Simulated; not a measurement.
```
CELL_PARAMETERS angstrom
      8.03737    -0.00272     0.00233
     -0.00236     6.94984     0.00071
      0.00190     0.00067     6.57165
ATOMIC_POSITIONS crystal
  Zn 0.00570 0.33236 0.00059
  Zn 0.49454 0.34014 0.99813
  Zn 0.25473 0.82946 0.99929
  Cd 0.74482 0.83190 0.99919
  Cd 0.25647 0.16439 0.50474
  Cd 0.74279 0.17309 0.50378
  Zn 0.49519 0.66483 0.49897
  Cd 0.00558 0.66395 0.50118
  S  0.00172 0.32624 0.35765
  S  0.49760 0.35534 0.35801
  S  0.26517 0.82581 0.35962
  S  0.73610 0.82462 0.38909
  S  0.25176 0.16124 0.89416
  S  0.74857 0.18942 0.89188
  S  0.48502 0.65814 0.86106
  S  0.01424 0.65907 0.89066
```

The mixing enthalpy is taken against the end members in the wurtzite type (which need not be the stable form of ZnS), relaxed in the same cell and mesh.

Methods: PBE (plane waves to 420 eV, PAW); HSE06 (plane waves to 420 eV, PAW). Geometries and values that name no level are of the first. No spin–orbit coupling; PBE gaps are too small against experiment. Its k-point mesh 3×4×4, Fermi–Dirac width 0.01 eV. HSE06 ran on meshes of its own (2×3×3); its edges and gaps are taken over the mesh and over extra points off it, mostly where PBE has its edges.

**Question.** Give the composition and order of this alloy cell, and its volume, bond lengths, mixing enthalpy and gap.

**Answer.** A 16-atom cell of (Zn,Cd)S started in the wurtzite structure, site fractions Zn 0.500, Cd 0.500, short-range order -0.17 among the nearest mixed sites of the first mixed sublattice (0 is random, a negative value favours unlike neighbours), space group P1 at the end.
- volume per atom: 22.94 Å³
- S–Zn bonds (within 1.22 times the sum of covalent radii): 2.379 Å on average, from 2.342 to 2.412 (16)
- Cd–S bonds (within 1.22 times the sum of covalent radii): 2.550 Å on average, from 2.526 to 2.583 (16)
- mixing enthalpy per site of the mixed sublattice: 29 meV
- departure of the mean lattice parameter from Vegard's line: under 0.15 %, inside the noise of the relaxations
- PBE gap over the mesh and listed points off it: 1.44 eV
- HSE06 gap (2×3×3 mesh): 2.54 eV
- gap bowing from this cell (PBE): 0.6 eV
- gap bowing from this cell (HSE06): 0.7 eV
